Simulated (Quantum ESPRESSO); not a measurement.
Troubleshooting Quantum ESPRESSO: a failed run on Zr₂CuS₄ (Fd-3m, 14 atoms in the cell). The aim is a self-consistent single point with DFT, PBEsol, plane waves, GBRV 1.5 ultrasoft (PBESOL) pseudopotentials.

This input was run:

```fortran
&control
 calculation = 'scf'
 outdir = './tmp'
 pseudo_dir = './'
 tprnfor = .true.
 tstress = .true.
/
&system
 ibrav = 0
 nat = 14
 ntyp = 3
 ecutwfc = 50
 ecutrho = 400
 occupations = 'smearing'
 smearing = 'marzari-vanderbilt'
 degauss = 0.0147
 conv_thr = 1.0d-10
/
&electrons
 mixing_beta = 0.3
/
ATOMIC_SPECIES
Zr    91.2240  zr_pbesol_v1.uspp.F.UPF
Cu    63.5460  cu_pbesol_v1.2.uspp.F.UPF
S     32.0600  s_pbesol_v1.4.uspp.F.UPF
CELL_PARAMETERS angstrom
   0.000000000     5.200565000     5.200565000
   5.200565000     0.000000000     5.200565000
   5.200565000     5.200565000     0.000000000
ATOMIC_POSITIONS crystal
Zr    0.625000000    0.125000000    0.125000000
Zr    0.125000000    0.125000000    0.625000000
Zr    0.125000000    0.625000000    0.125000000
Zr    0.125000000    0.125000000    0.125000000
Cu    0.500000000    0.500000000    0.500000000
Cu    0.750000000    0.750000000    0.750000000
S     0.373570000    0.373570000    0.373570000
S     0.370710000    0.876430000    0.876430000
S     0.373570000    0.373570000    0.879290000
S     0.876430000    0.370710000    0.876430000
S     0.879290000    0.373570000    0.373570000
S     0.876430000    0.876430000    0.876430000
S     0.373570000    0.879290000    0.373570000
S     0.876430000    0.876430000    0.370710000
K_POINTS automatic
4 4 4  1 1 1
```

Log, with long lists cut:

```
     This program is part of the open-source Quantum ESPRESSO suite
     for quantum simulation of materials; please cite

 %%%%%%%%%%%%%%%%%%%%%%%%%%%%%%%%%%%%%%%%%%%%%%%%%%%%%%%%%%%%%%%%%%%%%%%%%%%%%%
     Error in routine  read_namelists (1):
      bad line in namelist &system: " conv_thr = 1.0d-10" (error could be in the previous line)
 %%%%%%%%%%%%%%%%%%%%%%%%%%%%%%%%%%%%%%%%%%%%%%%%%%%%%%%%%%%%%%%%%%%%%%%%%%%%%%

     stopping ...
```

Task: Read the log: what does the program object to, and what is the fix?

Result: The fault is a keyword in the wrong namelist. Each namelist knows its own keys alone. To fix it, move `conv_thr` from `&system` to `&electrons`. The program stopped before any SCF iteration.

An input that runs soundly differs in these lines (not the only fix; some lines may just follow from the change or write a value another way):
```diff
  degauss = 0.0147
- conv_thr = 1.0d-10
 /
 &electrons
+ conv_thr = 1.0d-10
  mixing_beta = 0.3
```

With that input, the run converged in 22 iterations: free energy E − TS -19007.9556 eV; Fermi level (on the code's own zero) 9.71 eV; pressure -3.21 GPa; largest force (vector length) 0.011 eV/Å (DFT, PBEsol, plane waves, GBRV 1.5 ultrasoft (PBESOL) pseudopotentials).

On the sound input: the starting cell comes from a database of computed structures (which also holds hypothetical and non-ambient phases and stackings), without a prior relaxation at this level. Spin polarisation is off. With a pressure of about -3 GPa the cell is away from its equilibrium volume at this level.
